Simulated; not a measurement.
# Pulling apart hcp Ti on a (10-10) plane

A periodic column of 10 atoms of hcp Ti on a (10-10) plane, 12.7 Å high with a cross-section of 13.67 Å², is opened rigidly by δ between two planes (Ti and Ti) that lie 1.70 Å apart in the crystal; no atom relaxes. E is the energy per area over the closed crystal. It reaches 3.96 J/m² at δ = 3.5 Å and 4.103 J/m² at 7 Å, which is taken as W, the work of separation into unrelaxed faces. Rose's binding relation, made for metals, has E = W·[1 - (1 + t)·exp(-t)] with t = δ/λ, so each row gives a t, and t should be a line through zero in δ. At large t a small error in W moves t much: 1 % in W is about 0.05 at t = 3. Computed with PBE (plane waves to 420 eV, PAW). All rows share a 14×9×4 k mesh and Fermi-Dirac smearing of 0.1 eV (energies taken to zero smearing), without spin polarisation or spin-orbit coupling.

```
δ (Å)     t  E (J/m²)
-----  ----  --------
0.30   0.41     0.259
0.45   0.61     0.511
0.60   0.81     0.800
0.80   1.08     1.210
1.00   1.36     1.617
1.70      ?         ?
```

Taking a straight line for t over the 5 complete rows: With u = δ - 0.63, the rows have u = -0.33000, -0.18000, -0.03000, 0.17000, 0.37000. Means: u 0, t 0.854. About the means, the sum of products is 0.41740 and the sum of squares of u is 0.30800; the slope is their ratio. Least squares gives t = 0.854 + 1.355·u. Residuals (row less fit): 0.003, 0.000, -0.003, -0.004, 0.005; standard error 0.005 (degrees of freedom: 3). The slope gives λ = 0.74 Å, and the line's value at δ = 0 is 0.00, where the relation has zero. The relation's largest opening stress is W/(e·λ) = 4.103/(2.718 × 0.74) × 10 = 20 GPa; the steepest step between computed openings has 20 GPa.

What does the fit predict for t at δ = 1.70, and how far is the calculated value from it?

u = 1.07000, so t = 0.854 + 1.355 × 1.07000 = 2.304. The calculation gives 2.35, 0.046 above the prediction (2.4 % of the range of t in the table). The row lies outside the fitted rows, so this is an extrapolation.

 Openings of 0.15, 1.3, 2.2 and 2.8 Å were run too and aren't shown. Only series are tabulated where E rises all the way to W of 0.6 J/m² or more and the shown t lie near a line through zero, so the table doesn't show how often the relation holds.

In energy, the predicted t means E = 4.103 × [1 - (1 + 2.30)·exp(-2.30)] = 2.75 J/m², against 2.79 J/m² from the run.

Each row is one calculation, so residuals can be the form's limits or numerical noise.
